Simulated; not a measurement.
## K2Te: response to strain

Take K$_{2}$Te in the anti-fluorite structure (space group Fm-3m, No. 225) as the base.

```yaml
crystal:
  lattice:
    - [0.00000, 4.04545, 4.04545]
    - [4.04545, 0.00000, 4.04545]
    - [4.04545, 4.04545, 0.00000]
  atoms:
    - { symbol: K, position: [0.25000, 0.25000, 0.25000] }
    - { symbol: K, position: [0.75000, 0.75000, 0.75000] }
    - { symbol: Te, position: [0.00000, 0.00000, 0.00000] }
```

Cartesian axes are those of the cell as printed.

Strains are applied to the cell and any free atomic positions relax; under biaxial strain the out-of-plane vector relaxes too.

Calculations: PBEsol (PAW; 420 eV plane waves; no SOC).

Notes on the quantities. in-plane stress: mean in-plane stress (compression positive).

```tsv
case	volume per atom	band gap	in-plane stress
base	44.14 Å³	2.16 eV	–
biaxial strain −3.00 %, plane normal [001], relaxed out of plane	42.55 Å³	2.18 eV	+0.8 GPa
biaxial strain −2.50 %, plane normal [001], relaxed out of plane	42.81 Å³	2.18 eV	+0.7 GPa
biaxial strain −2.00 %, plane normal [001], relaxed out of plane	43.08 Å³	2.17 eV	+0.5 GPa
biaxial strain −1.50 %, plane normal [001], relaxed out of plane	43.35 Å³	2.17 eV	+0.4 GPa
biaxial strain −1.00 %, plane normal [001], relaxed out of plane	43.61 Å³	2.17 eV	+0.3 GPa
biaxial strain +1.00 %, plane normal [001], relaxed out of plane	44.69 Å³	2.12 eV	-0.3 GPa
biaxial strain +2.00 %, plane normal [001], relaxed out of plane	45.25 Å³	2.08 eV	-0.5 GPa
biaxial strain +2.50 %, plane normal [001], relaxed out of plane	(withheld)	(withheld)	(withheld)
biaxial strain +3.00 %, plane normal [001], relaxed out of plane	45.81 Å³	2.03 eV	-0.7 GPa
```

Task: Complete the table.

Result: 
- biaxial strain +2.50 %, plane normal [001], relaxed out of plane, volume per atom: 45.53 Å³
- biaxial strain +2.50 %, plane normal [001], relaxed out of plane, band gap: 2.06 eV
- biaxial strain +2.50 %, plane normal [001], relaxed out of plane, in-plane stress: -0.6 GPa

With Te present, leaving out spin-orbit coupling can change the band edges. Stability against distortions was not tested.
